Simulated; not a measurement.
SiH3 on the 1x1 (111) surface of fcc Cu, one in a 2x2 cell, started at the site 'hollow Cu-Cu-Cu over Cu at depth 2.1 Å'

Method: r2SCAN, at the PBE geometry and the start's symmetry (plane waves to 500 eV, PAW).

Model: 20-atom slab, 6.2 Å thick at the start under the adsorbate (thin: gaps and levels are the slab's own), 6x6x1 mesh, Fermi-Dirac 0.1 eV, dipole correction, single point; on the structure that PBE left under its start's symmetry; spin-polarised, no spin-orbit, no U, no dispersion correction. The starting moment vanished. The program's check for a lower electronic state was not made. At the end it is bonded to 3 Cu. In PBE it is, or lies within 0.03 eV of, the lowest of the starts that converged; the order may differ at this level.

```yaml
adsorption energy against SiH4(g) − ½ H2(g) at the same level: -0.49 eV
height of the binding atom over the mean of the host atoms within 0.3 Å of the top one: 2.047 Å
magnetic_moment_of_the_cell: 0.00 μB
nearest_host_atoms_of_the_binding_atom: Cu at 2.51 Å, Cu at 2.51 Å, Cu at 2.51 Å
cost: very roughly 7 core-minutes
```

A negative adsorption energy means that the adsorbate is more stable on the surface than in its reference.
